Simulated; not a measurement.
Take Al2CdS4 (space group I-4, No. 82; a = 5.5213 Å, c = 10.1538 Å) as the base. Axes: x, y, z lie along a, b, c of the conventional cell.

Calculations: PBEsol (PAW; 420 eV plane waves; no SOC).

Base values:

The band gap is 2.82 eV. The gap character comes out as indirect, k = (0.222, -0.222, 1/3) in the run's primitive reciprocal basis → Γ.

Perturbation: biaxial strain +3.00 %, plane normal [001], relaxed out of plane (Cartesian); in-plane vectors clamped, the third vector and the atoms free.

Problem. Predict the new ratio −ε⊥/ε∥, band gap, gap character and in-plane stress.

Solution. The ratio −ε⊥/ε∥ is 1.28; the band gap decreases by 0.24 eV to 2.58 eV; the gap character becomes indirect, k = (0.111, -0.444, -0.222) in the run's primitive reciprocal basis → Γ (base: indirect, k = (0.222, -0.222, 1/3) in the run's primitive reciprocal basis → Γ); the mean in-plane stress (compression positive) is -1.2 GPa.

Whether these cells are dynamically stable was not tested.
